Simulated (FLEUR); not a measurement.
**Converging the k-point mesh: BP (R3m, 2 atoms in the cell)**

```
BP
1.0
    0.00000     2.28135     2.28135
    2.28135     0.00000     2.28135
    2.28135     2.28135     0.00000
B P
1 1
Direct
  0.00633   0.00633   0.00633
  0.25000   0.25000   0.25000
```

Method of the run: PBE, all-electron FLAPW (FLEUR), scalar-relativistic valence.

Base settings: Kmax = 4.4 1/bohr; GmaxXC = 17.6 1/bohr; xcFunctional = pbe; jspins = 1; l_soc = F; mode = hist; fermiSmearingEnergy = 0.00183747 Htr; mesh (inpgen div1-3) = 4 4 4; inpgen gamma flag = true; Gmax = 17.6 1/bohr.

Moved along: kpt_gamma.

Only quantities that move along the ladder and can be compared are tabulated.

Core times come from one kind of shared machine, to one figure; runs under 30 s give none.

The starting cell has typed, rounded lattice constants, without a prior relaxation at this level. Its lattice was rescaled by up to half a per cent. One atom was moved a little off its site on purpose. Values depend on the basis (sphere radii, cutoffs, local orbitals), which need not be converged. In the base run, forces exceed 1 eV/Å.

| kpt_div | free energy less the last step's (meV/atom) | largest difference of a force vector from the last step's (eV/Å) | gap on the mesh (eV) | core time / last (rough) |
|---|---|---|---|---|
| 2 2 2 | 1426.19 | 0.367 | 0.936 | – |
| 3 3 3 | 309.42 | 0.107 | 1.122 | – |
| 4 4 4 | 84.91 | 0.037 | 1.095 | – |
| 5 5 5 | 26.04 | 0.013 | 1.023 | – |
| 6 6 6 | 8.57 | 0.005 | 1.112 | – |
| 7 7 7 | 2.97 | 0.002 | 1.029 | 0.05 |
| 8 8 8 | 1.08 | 0.001 | 1.059 | 0.05 |
| 9 9 9 | 0.39 | 0.000 | 1.045 | 0.09 |
| 10 10 10 | 0.15 | 0.000 | 1.030 | 0.06 |
| 11 11 11 | 0.05 | 0.000 | 1.059 | 0.08 |
| 13 13 13 | 0.01 | 0.000 | 1.045 | 0.1 |
| 16 16 16 | -0.01 | 0.000 | 1.038 | 0.3 |
| 18 18 18 | 0.00 | 0.000 | 1.040 | 0.4 |
| 22 22 22 | 0.00 | 0.000 | 1.026 | 0.5 |
| 27 27 27 | 0.00 | 0.000 | 1.027 | 1 |

Coarsest kpt_div that holds the forces within 0.02 eV/Å of the last step, with all finer ones: 5 5 5; the step before is off by 0.037 eV/Å.

Coarsest kpt_div that holds the free energy within 5 meV/atom of the last step, with all finer ones: 7 7 7, at about 0.05 of the last step's time; the step before is off by 8.6 meV/atom.

The gap on the mesh jumps up and down from mesh to mesh; it is no smooth measure of convergence.
